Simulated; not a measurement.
BeTe in the zinc blende type, held in plane at the (001) lattices named and relaxed along the normal at PBE; tensile side. Left out are strains over 5 %, unequal in-plane strains and gaps under 0.1 eV.

Levels used, each named beside its values: PBE (plane waves to 420 eV, PAW); HSE06 (plane waves to 420 eV, PAW). Geometries and values that name no level are of the first. No spin–orbit coupling; with elements this heavy it can move edges by tenths of an eV. HSE06 ran on meshes of its own (5×5×4); its edges and gaps are taken over the mesh and over extra points off it, mostly where PBE has its edges.

```csv
in-plane lattice of,in-plane strain (%),HSE06 gap (eV)
BeTe +1 %,1.010,2.59
ZnSe,1.220,2.57
GaAs,1.480,2.54
Ge,1.820,2.51
BeTe +3 %,3.010,withheld
ZnSe +2 %,3.250,2.38
CdS,4.630,2.26
```

**Question.** Fit y = a + b x to the rows shown by least squares, with x the second column and y the third, and predict the withheld row.

**Answer.** The fit gives a = 2.678 and b = -0.0909, with a root-mean-square miss of 0.003 on the rows shown. At x = 3.010 it predicts 2.40; the run gives 2.40, a miss of 0.00.
